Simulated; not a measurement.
# H2S on the 1x1 (10-10) surface of wurtzite ZnO (cut with top plane O + Zn), one in a 2x1 cell, started at the site 'top O'

Host crystal: wurtzite ZnO, with a band gap (PBE, scalar-relativistic without spin-orbit coupling).

Method: PBE with D3(BJ) dispersion (plane waves to 420 eV, PAW).

Slab: 35 atoms, 9.4 Å thick at the start under the adsorbate (thin: gaps and levels are the slab's own); k 3x4x1, smearing 0.01 eV, dipole-corrected; 16 atoms held, the rest relaxed; no symmetry held; no spin, no spin-orbit, no U. At the end it is bonded to O + Zn. In D3-corrected PBE it is, or lies within 0.03 eV of, the lowest of the starts that converged.

The energy of the end state, in which the adsorbate came apart, against H2S(g) is -173 kJ/mol, the change of the step from the bottom to the top vacuum level, against the clean slab comes out as 0.78 eV and the energy released by relaxation is 3.31 eV. The height of the binding atom over the mean of the host atoms within 0.3 Å of the top one comes out as 2.114 Å. The largest move of a host atom comes out as 0.55 Å. The note is in the relaxation the adsorbate left its starting site by 2.1 Å and the cost is around 60 core-minutes (rough).

A negative adsorption energy means that the adsorbate is more stable on the surface than in its reference.
